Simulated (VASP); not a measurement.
TlCl: stress against strain

TlCl (CsCl type, Pm-3m, 26.742 Å³/atom and stress up to 0.03 GPa in the relaxed cell, cube axes along x, y and z) under an equal strain ε along x and y, with z held. PBEsol in VASP (plane waves, PAW), 480 eV, 8×8×8 Γ-centred mesh, Gaussian smearing 0.05 eV; ions are relaxed, or left where forces stay under 0.02 eV/Å, within the symmetry of each cell. Against the start cell, which lies near the measured one, the relaxed cell differs by -5.5 % in volume; the values below rest on it. Stress is positive for a compressed cell.

Here s stands for strain and y for stress xx.

```
strain (%)  stress xx (GPa)
----------  ---------------
-1.50                  1.09
-1.00                  0.70
-0.50                  0.33
0.00                  -0.03
0.50                  -0.37
1.00                  -0.69
1.50                  -0.99
3.00                      ?
```

**Question.** Using a straight line, estimate the missing y at s = 3.00 from the other rows, showing the fit.

**Answer.** Means: s 0, y 0.006. About the means, the sum of products is -4.8600 and the sum of squares of s is 7.0000; the slope is their ratio. Least squares gives y = 0.006 - 0.6943·s. Residuals (row less fit): 0.043, 0.000, -0.023, -0.036, -0.029, -0.002, 0.045; standard error 0.036 (degrees of freedom: 5). The slope gives the elastic constants C11 + C12 = 69 ± 1 GPa (± standard error of the fit, which holds the terms cut off). At the withheld row, y = 0.006 - 0.6943 × 3.0 = -2.077 GPa. The calculation gives -1.83 GPa, 0.247 GPa above the prediction (8.5 % of the range of y in the table). The row lies outside the fitted rows, so this is an extrapolation. From the scatter of the fitted rows alone, a prediction at this place has a standard error of 0.056 GPa, so the miss is 4.4 times that.

A polynomial of degree 2 through the 12 other runs of the series gives -1.81 there, so most of the miss is curvature that the fit leaves out. The primitive cell can neither tilt nor turn polar against its symmetry, as such crystals can under strain. Spin-orbit coupling is left out, which can shift these values for the heavy elements here. Rows are the converged runs of the series near zero and its far end, less any whose ions stayed unrelaxed beside relaxed ones; series whose fitted rows scatter by over a few per cent of the range, as at a crossing or softening among them, aren't shown in this form. Most that stay on the fit to the last digits aren't either.
